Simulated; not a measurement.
Li on monolayer 1H MoS2, one in a 3x3 cell, energies for each (79.0 Å²). Energies are against an atom of bcc Li, without zero-point or thermal terms; each row is named by its start.

Host crystal: monolayer 1H MoS2, with a band gap (PBE, scalar-relativistic without spin-orbit coupling).

Method: PBE (plane waves to 420 eV, PAW).

Set-up: 28 atoms; mesh 2x2x1; 0.01 eV smearing; dipole correction on; 1 atoms held, the rest relaxed; each run with such symmetry as its start has; spin-polarised, no spin-orbit, no U, no dispersion correction.

A negative adsorption energy means that the adsorbate is more stable on the surface than in its reference. Starts that drift may end in the same place. Heights count from the host atoms within 0.3 Å of the top one. Li gives its electron to the sheet's conduction band, which so coarse a mesh samples poorly: the moments depend on the mesh, and adsorption energies this near zero may change sign on a denser one.

```
starting site            E_ads (eV)  height (Å)  nearest host atom (Å)  bonded to  change of the vacuum step (eV)  lateral drift (Å)  moment (μB)
-----------------------  ----------  ----------  ---------------------  ---------  ------------------------------  -----------------  -----------
top S                          0.67        2.21                 S 2.26          S                           -1.93                0.0          0.7
over Mo at depth 1.6 Å        -0.14        1.42                 S 2.35   Mo + 3 S                           -1.35                0.0          0.0
hollow S-S-S                   0.01        1.45                 S 2.36        3 S                           -1.42                0.0          0.0
bridge S-S (span 3.2 Å)       -0.14        1.42                 S 2.35   Mo + 3 S                           -1.34                0.9          0.0
```
